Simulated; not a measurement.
Gap of a free linear chain of Mo atoms at several levels, all on one geometry.

Levels: PBE (plane waves to 420 eV, PAW); PBE with spin-orbit coupling run with an electronic-structure code; r2SCAN (plane waves to 500 eV, PAW); HSE06. Unmarked values and the geometry are of the first. Mesh 1×1×70. Collinear spin, started with parallel moments, which vanish. Isolated but for its images some 11 Å away. A hypothetical model, with two atoms per 4.95 Å period: the atoms are paired, short and long spacings alternating. Only distortions within the start's symmetry and period were free. Values not marked SOC lack spin–orbit coupling. HSE06 ran on a 1×1×4 mesh and at PBE's edge points.

```
level      gap (eV)
-------  ----------
PBE            0.98
PBE+SOC  (withheld)
r2SCAN         1.14
HSE06          1.68
```

Question: What belongs in the gaps?

Answer: 
- PBE+SOC, gap (eV): 0.90
